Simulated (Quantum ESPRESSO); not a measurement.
## A self-consistent single point of zinc-blende BN (2 atoms in the cell, one displaced, which lowers the symmetry to R3m) with Quantum ESPRESSO

Method: PBE, SSSP 1.1.2 efficiency (PBE) pseudopotentials (plane waves; Quantum ESPRESSO).

The input file:

```fortran
&CONTROL
   calculation = 'scf',
   prefix = 'pwscf',
   outdir = './tmp/',
   pseudo_dir = './',
   tprnfor = .true.,
   tstress = .true.,
/
&SYSTEM
   ibrav = 0,
   nat = 2,
   ntyp = 2,
   ecutwfc = 45,
   ecutrho = 360,
   occupations = 'smearing',
   smearing = 'fermi-dirac',
   degauss = 0.00147,
/
&ELECTRONS
   conv_thr = 1.0d-9,
   mixing_beta = 0.7,
/
ATOMIC_SPECIES
B     10.8100  b_pbe_v1.4.uspp.F.UPF
N     14.0070  N.pbe-n-radius_5.UPF
CELL_PARAMETERS {angstrom}
   0.00000000     1.79846200     1.79846200
   1.79846200     0.00000000     1.79846200
   1.79846200     1.79846200     0.00000000
ATOMIC_POSITIONS {angstrom}
B     0.02886891    0.02886891    0.02886891
N     0.89923100    0.89923100    0.89923100
K_POINTS {automatic}
12 12 12  0 0 0
```

The program printed (abridged):

```
     Message from routine setup:
     using ibrav=0 with symmetry is DISCOURAGED, use correct ibrav instead
     G-vector sticks info
     --------------------
     sticks:   dense  smooth     PW     G-vecs:    dense   smooth      PW
     Sum         583     283     97                 9185     3143     645

     bravais-lattice index     =            0
     lattice parameter (alat)  =       4.8063  a.u.
     unit-cell volume          =      78.5110 (a.u.)^3
     number of atoms/cell      =            2
     number of atomic types    =            2
     number of electrons       =         8.00
     number of Kohn-Sham states=            8
     kinetic-energy cutoff     =      45.0000  Ry
     charge density cutoff     =     360.0000  Ry
     scf convergence threshold =      1.0E-09
     mixing beta               =       0.7000
     number of iterations used =            8  plain     mixing
     Exchange-correlation= PBE
                           (   1   4   3   4   0   0   0)

     crystal axes: (cart. coord. in units of alat)
               a(1) = (   0.000000   0.707107   0.707107 )
               a(2) = (   0.707107   0.000000   0.707107 )
               a(3) = (   0.707107   0.707107   0.000000 )

     reciprocal axes: (cart. coord. in units 2 pi/alat)
               b(1) = ( -0.707107  0.707107  0.707107 )
               b(2) = (  0.707107 -0.707107  0.707107 )
               b(3) = (  0.707107  0.707107 -0.707107 )

     ./b_pbe_v1.4.uspp.F.UPF
     Pseudo is Ultrasoft + core correction, Zval =  3.0
     Using radial grid of  781 points,  4 beta functions with:
     Q(r) pseudized with  8 coefficients,  rinner =    1.100   1.100   1.100

     ./N.pbe-n-radius_5.UPF
     Pseudo is Ultrasoft + core correction, Zval =  5.0
     Using radial grid of 1085 points,  4 beta functions with:
     Q(r) pseudized with 0 coefficients

     atomic species   valence    mass     pseudopotential
     B                 3.00    10.81000     B ( 1.00)
     N                 5.00    14.00700     N ( 1.00)

      6 Sym. Ops. (no inversion) found

   Cartesian axes

     site n.     atom                  positions (alat units)
         1        B      tau(   1) = (   0.0113505   0.0113505   0.0113505  )
         2        N      tau(   2) = (   0.3535534   0.3535534   0.3535534  )

     number of k points=   189  Fermi-Dirac smearing, width (Ry)=  0.0015

     Number of k-points >= 100: set verbosity='high' to print them.

     Dense  grid:     9185 G-vectors     FFT dimensions: (  30,  30,  30)

     Smooth grid:     3143 G-vectors     FFT dimensions: (  24,  24,  24)

     Initial potential from superposition of free atoms

     starting charge       7.9997, renormalised to       8.0000

     Self-consistent Calculation

     iteration #  1     ecut=    45.00 Ry     beta= 0.70
     Davidson diagonalization with overlap
     ethr =  1.00E-02,  avg # of iterations =  2.9

     total energy              =     -26.69673664 Ry
     estimated scf accuracy    <       0.21559405 Ry

     iteration #  2     ecut=    45.00 Ry     beta= 0.70
     Davidson diagonalization with overlap
     ethr =  2.69E-03,  avg # of iterations =  2.0

     total energy              =     -26.74153544 Ry
     estimated scf accuracy    <       0.07549335 Ry

     iteration #  3     ecut=    45.00 Ry     beta= 0.70
     Davidson diagonalization with overlap
     ethr =  9.44E-04,  avg # of iterations =  1.0

     total energy              =     -26.75737731 Ry
     estimated scf accuracy    <       0.00124328 Ry

   [... 3 blocks of this kind left out ...]

     iteration #  7     ecut=    45.00 Ry     beta= 0.70
     Davidson diagonalization with overlap
     ethr =  6.78E-11,  avg # of iterations =  3.4

     total energy              =     -26.75767436 Ry
     estimated scf accuracy    <          1.7E-09 Ry

     iteration #  8     ecut=    45.00 Ry     beta= 0.70
     Davidson diagonalization with overlap
     ethr =  2.12E-11,  avg # of iterations =  1.2

     End of self-consistent calculation

     Number of k-points >= 100: set verbosity='high' to print the bands.

     the Fermi energy is    15.3577 ev

!    total energy              =     -26.75767436 Ry
     estimated scf accuracy    <          1.6E-12 Ry
     smearing contrib. (-TS)   =      -0.00000000 Ry
     internal energy E=F+TS    =     -26.75767436 Ry

     The total energy is F=E-TS. E is the sum of the following terms:
     one-electron contribution =       4.76194449 Ry
     hartree contribution      =       3.58301825 Ry
     xc contribution           =      -8.63733556 Ry
     ewald contribution        =     -26.46530154 Ry

     convergence has been achieved in   8 iterations

     Forces acting on atoms (cartesian axes, Ry/au):

     atom    1 type  1   force =    -0.03118600   -0.03118600   -0.03118600
     atom    2 type  2   force =     0.03118600    0.03118600    0.03118600

     Total force =     0.076390     Total SCF correction =     0.000000

          total   stress  (Ry/bohr**3)                   (kbar)     P=       86.57
   0.00058850   0.00009938   0.00009938           86.57       14.62       14.62
   0.00009938   0.00058850   0.00009938           14.62       86.57       14.62
   0.00009938   0.00009938   0.00058850           14.62       14.62       86.57

   JOB DONE.
```

The run converged in 8 iterations.

The starting cell has typed, rounded lattice constants, without a prior relaxation at this level. Its lattice was rescaled by up to half a per cent. One atom was moved a little off its site on purpose. With a pressure of about 9 GPa the cell is away from its equilibrium volume at this level. Forces in this geometry exceed 1 eV/Å.
